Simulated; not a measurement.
# Step by step: energy of one form of Al over another

Consider the energy of one form of Al over another. The value is E(A) − E(B), in meV per atom.

A: Al (P6/mmm), 2 atoms in the cell; this is a structure built by hand that this text hasn't matched to a measured one.
```
CELL_PARAMETERS angstrom
      0.00000     0.00000     2.72292
      4.49319     0.00000     0.00000
     -2.24660     3.89122     0.00000
ATOMIC_POSITIONS crystal
  Al 0.50000 0.33333 0.66667
  Al 0.50000 0.66667 0.33333
```

B: Al (fcc, Fm-3m), 1 atom in the cell. Conventional cell: a = 3.983 Å, b = 3.983 Å, c = 3.983 Å, α = 90.00°, β = 90.00°, γ = 90.00°.

Setting: static, neutral cells (PAW) whose structures rest at the PBE+D3(BJ) level. The program runs with its default PAW set. Other levels take these structures. The lattices are those relaxed with PBE+D3(BJ), so at other levels the solids can be strained. No phonons were computed, so the higher form may be unstable once its symmetry is let go.

Total energies of the cells in eV, at zero smearing width. They compare only within one column; the weights balance every element.

| cell | atoms | weight | r2SCAN+D4 |
|---|---|---|---|
| A: Al (P6/mmm) | 2 | +1 | -1079.89181 |
| B: Al (fcc) | 1 | −2 | -540.53452 |

r2SCAN+D4: (-1079.89181) − 2 × (-540.53452) = 1.177 eV; dividing by 2 atoms gives 589 meV/atom.

What follows from the r2SCAN+D4 value: Against the thermal energy at 300 K, k_BT = 25.9 meV, the difference of 588.6 meV per atom is 23 k_BT. To turn the order at 1000 K, where k_BT = 86.2 meV, the higher one would need 6.8 k_B per atom more entropy.
